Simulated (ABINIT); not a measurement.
# Predicting one run from its neighbours: the energy against the cutoff, BN (P3m1, 4 atoms in the cell)

```xyz
4
Lattice="1.2457 -2.1577 0.0000 1.2457 2.1577 0.0000 0.0000 0.0000 6.6267" Properties=species:S:1:pos:R:3 pbc="T T T"
B      1.2457     0.7192     1.7067
B      1.2457    -0.7192     4.9700
N      1.2457    -0.7192     1.6567
N      1.2457     0.7192     4.9700
```

Method: PBE, PAW (JTH v2.0 PBE PAW) (plane waves; ABINIT 10.0.3).

Base settings: pseudos = [B.GGA_PBE-JTH.xml, N.GGA_PBE-JTH.xml]; ecut = 26 Ha; pawecutdg = 52 Ha; pawxcdev = 0; occopt = 3; tsmear = 0.00036749 Ha; ngkpt = 4 4 2; nshiftk = 1; shiftk = 0 0 0; potentials = JTH v2.0 PBE PAW.

The last step of the ladder, which sets the zero, is ecut = 62 Ha.

The starting cell has typed, rounded lattice constants, without a prior relaxation at this level. Its lattice was rescaled by up to half a per cent. One atom was moved a little off its site on purpose. A gap is left out here, as mesh or smearing make it unsure.

An empirical form for the window shown: the miss falls exponentially with the largest wave vector, which goes as √cutoff: ln(ΔF) = a + b·√cutoff.

```
ecut   √cutoff (√Ha)  F less the last step's (meV/atom)  ln of it
-----  -------------  ---------------------------------  --------
12 Ha          3.464                            1018.57     6.926
13 Ha          3.606                                  ?         ?
14 Ha          3.742                             533.95     6.280
16 Ha          4.000                             250.84     5.525
18 Ha          4.243                             107.56     4.678
```

Fit the line to the 4 rows given and predict the withheld one.

Means: x̄ = 3.8622, ȳ = 5.8523. Σ(x − x̄)(y − ȳ) = -0.9712 and Σ(x − x̄)² = 0.3370, so b = -2.882 and a = ȳ − b·x̄ = 16.983; ΔF halves for each 0.24 in √cutoff. The largest residual of the fitted rows is 0.081. At x = 3.606 the line gives 6.591, that is 729 meV/atom. The run gave 731.28 meV/atom, a miss of 2.28 meV/atom (0 %). The table is a window of a longer ladder. The rows were chosen because the form fits them, the withheld one included, so this shows the method and is no test of the form.

Left out of this page: 10 runs of the series outside the window shown, repeating another row's setting, or not comparable.
